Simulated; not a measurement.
Consider PbI₂ in the CdI2 type structure (space group P-3m1, No. 164).

```
PbI2
1.0
    4.55992     0.00000     0.00000
   -2.27996     3.94900     0.00000
    0.00000     0.00000     7.05391
Pb I
1 2
Cartesian
  0.00000   0.00000   0.00000
  0.00000   2.63267   1.88139
  2.27996   1.31633   5.17253
```

Cartesian axes are those of the cell as printed.

The values are results of r2SCAN+rVV10, without spin-orbit coupling, not measurements.

Before the change:

| Item | Result |
|---|---|
| Shortest interatomic distance | 323.6 pm |
| Electron mass | 1.3 mₑ along k, 0.24 mₑ across (at A) |

Perturbation: biaxial strain −4.70 %, plane normal [001], relaxed out of plane (Cartesian); in-plane vectors clamped, the third vector and the atoms free.

Problem. What happens to the shortest interatomic distance?

Solution. The shortest interatomic distance decreases by 2.8 pm, from 323.6 pm to 320.8 pm.

Problem. How does this affect the ratio −ε⊥/ε∥?

Solution. The ratio −ε⊥/ε∥ amounts to 0.93.

Problem. What does the calculation give for the electron mass after the change?

Solution. The electron mass becomes 0.87 mₑ along k, 0.23 mₑ across (at A) (base: 1.3 mₑ along k, 0.24 mₑ across (at A)).

Problem. What does the calculation give for the in-plane stress after the change?

Solution. The mean in-plane stress (compression positive) amounts to +1.6 GPa.

Spin-orbit coupling, missing from the scalar runs, can matter with I and Pb. The levels and masses belong to the bands next to the band gap. Masses are band curvatures over ±0.01 Å⁻¹ around the edge. Along k means along the line from Γ to the band edge. Whether these cells are dynamically stable was not tested.
